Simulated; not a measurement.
Start from NaNbO$_{3}$ in the cubic perovskite structure (space group Pm-3m, No. 221; a = 3.948 Å; a model cell).

All numbers come from r2SCAN, without spin-orbit coupling.

One change was made to it. Results:

```tsv
quantity	base	after
smallest direct gap	2.88 eV	3.07 eV
band gap	2.09 eV	2.38 eV
lattice parameter a	3.948 Å	3.797 Å
```

Task: What was done to the base?
(A) pressure 30 GPa
(B) pressure 4.2 GPa
(C) pressure 9 GPa

Result: A, pressure 30 GPa. For comparison, the band gap in the other runs: pressure 4.2 GPa gives 2.14 eV; pressure 9 GPa gives 2.19 eV.

Load acts through the strain it causes; cell and atoms are relaxed under it. Stability against distortions was not tested. Competing high-pressure phases were not computed. Many cubic perovskites are stable only at high temperature; tilts and polar distortions were not tested.
